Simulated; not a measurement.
GaN under a change: 7 layers

Consider GaN in the zinc blende structure (space group F-43m, No. 216; a = 4.549 Å). Axes: x, y, z lie along the cube axes.

One thing is altered: a free-standing slab of 7 layers (14 atoms, 2 a layer) is cut normal to [110], with 15 Å of vacuum and the in-plane cell held at bulk.

All numbers come from plane-wave PAW DFT at the PBE level (unnamed code 420 eV), no spin-orbit coupling. Γ-centred 10×7×1 mesh, Fermi–Dirac width 0.05 eV, for the changed cell.

- Layer's space group (with vacuum): Pmm2 (No. 25)
- Shortest interatomic distance: 1.862 Å (base 1.970 Å)
- Band gap: 1.42 eV (base 1.54 eV)
- Gap character: indirect, k = (0, 0.143, 0) in the run's primitive reciprocal basis → Γ
- Smallest direct gap: 1.44 eV (base 1.54 eV)
- Excess energy per area of both faces (slab less bulk energy over the cell's area: twice a surface energy): 3.40 J/m²
- Thickness between the outermost nuclei: 9.71 Å
- Change of the spacing d12 from its bulk value of 1.608 Å: -7.5 %
- Change of the spacing d23 from its bulk value of 1.608 Å: +2.3 %

Final structure:

```yaml
crystal:
  lattice:
    - [3.21628, 0.00000, 0.00000]
    - [0.00000, 4.54850, 0.00000]
    - [0.00000, 0.00000, 24.64883]
  atoms:
    - { symbol: N, position: [0.75000, 0.49196, 0.30295] }
    - { symbol: Ga, position: [0.25000, 0.29235, 0.31271] }
    - { symbol: N, position: [0.25000, 0.99012, 0.36895] }
    - { symbol: Ga, position: [0.75000, 0.74521, 0.36743] }
    - { symbol: N, position: [0.75000, 0.49430, 0.43454] }
    - { symbol: Ga, position: [0.25000, 0.24415, 0.43528] }
    - { symbol: N, position: [0.25000, 0.99217, 0.50000] }
    - { symbol: Ga, position: [0.75000, 0.74162, 0.50000] }
    - { symbol: N, position: [0.75000, 0.49430, 0.56546] }
    - { symbol: Ga, position: [0.25000, 0.24415, 0.56472] }
    - { symbol: N, position: [0.25000, 0.99012, 0.63105] }
    - { symbol: Ga, position: [0.75000, 0.74521, 0.63257] }
    - { symbol: N, position: [0.75000, 0.49196, 0.69705] }
    - { symbol: Ga, position: [0.25000, 0.29235, 0.68729] }
```

Slab and bulk use different k-meshes, which limits the precision of the excess energy. Stability against distortions was not tested. This is not the structure that GaN has at room temperature and ambient pressure. Labels are those of the standard path for the cell's own space group.
